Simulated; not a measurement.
**A computed series for GaSe: pressure series**

Base system: GaSe in the beta-GaS type structure (space group P6_3/mmc, No. 194; layered, stacked along the Cartesian z axis).

GaSe has the hexagonal space group P6₃/mmc (No. 194), Pearson symbol hP8. Lattice parameters: a = b = 3.769 Å, c = 15.964 Å, α = β = 90.00°, γ = 120.00°. Ga on 4f is bonded to 3 Se at 2.475 Å and to 1 Ga at 2.444 Å (distorted tetrahedral). Se on 4f sees 3 Ga at 2.475 Å (trigonal pyramidal). (Neighbours: up to the widest gap in distance over summed covalent radii, below 1.35, at either atom; other cation-cation and far metal-metal contacts left out.)

Cell and atoms are relaxed at each pressure.

Levels (PAW, earlier PAW set): PBE-D3(BJ) (420 eV, without spin-orbit coupling); r2SCAN+rVV10 (500 eV, no SOC).

The base cell above is that of PBE-D3(BJ); each level relaxes its own structures.

```
case               volume per atom, PBE-D3(BJ)  volume per atom, r2SCAN+rVV10
-----------------  ---------------------------  -----------------------------
pressure −1 GPa                       25.83 Å³                       26.01 Å³
pressure 0.9 GPa                      23.86 Å³                            ___
pressure 2.1 GPa                      23.16 Å³                            ___
pressure 4.5 GPa                      22.12 Å³                       22.20 Å³
pressure 9 GPa                        20.73 Å³                       20.87 Å³
pressure 15 GPa                       19.43 Å³                       19.61 Å³
pressure 22.5 GPa                     18.18 Å³                            ___
pressure 30 GPa                       17.24 Å³                            ___
```

**Question.** Some entries are withheld; estimate them.

**Answer.** 
- pressure 0.9 GPa, volume per atom, r2SCAN+rVV10: 23.89 Å³
- pressure 2.1 GPa, volume per atom, r2SCAN+rVV10: 23.21 Å³
- pressure 22.5 GPa, volume per atom, r2SCAN+rVV10: 18.44 Å³
- pressure 30 GPa, volume per atom, r2SCAN+rVV10: 17.50 Å³

PBE-D3(BJ) lies below r2SCAN+rVV10 in every row, by 0.03 Å³ to 0.26 Å³. They put the cases in the same order.

The mesh was chosen for an insulator and is coarse for the gapless case. Load acts through the strain it causes; cell and atoms are relaxed under it. Whether these cells are dynamically stable was not tested. Competing high-pressure phases were not computed. All final runs are without spin polarisation.
